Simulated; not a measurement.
# A computed series for Li2Se: response to strain

The reference is Li$_{2}$Se in the anti-fluorite structure (space group Fm-3m, No. 225; a = 6.0063 Å). Axes: x, y, z lie along the cube axes.

Strains are applied to the cell and any free atomic positions relax.

Method: PBE, PAW, cutoff 420 eV, no spin-orbit coupling.

Notes on the quantities. pressure: mean of the normal stresses, compression positive.

```
variant                           gap character   pressure  band gap
------------------------------  ---------------  ---------  --------
base                                          –   0.00 GPa   2.98 eV
uniaxial strain ε_zz = −2.50 %  indirect, Γ → M   0.89 GPa   2.84 eV
uniaxial strain ε_zz = −2.00 %  indirect, Γ → M   0.71 GPa   2.87 eV
uniaxial strain ε_zz = −1.50 %  indirect, Γ → M   0.52 GPa   2.90 eV
uniaxial strain ε_zz = −0.50 %  indirect, Γ → M   0.17 GPa   2.95 eV
uniaxial strain ε_zz = +0.50 %  indirect, Γ → X  -0.17 GPa   2.97 eV
uniaxial strain ε_zz = +1.00 %  indirect, Γ → X  -0.33 GPa   2.97 eV
uniaxial strain ε_zz = +1.50 %  indirect, Γ → X  -0.49 GPa   2.96 eV
uniaxial strain ε_zz = +2.00 %  indirect, Γ → X  -0.64 GPa   2.95 eV
uniaxial strain ε_zz = +3.00 %  indirect, Γ → X  -0.94 GPa   2.93 eV
```

Stability against distortions was not tested. k-point labels follow each cell's own Brillouin zone.
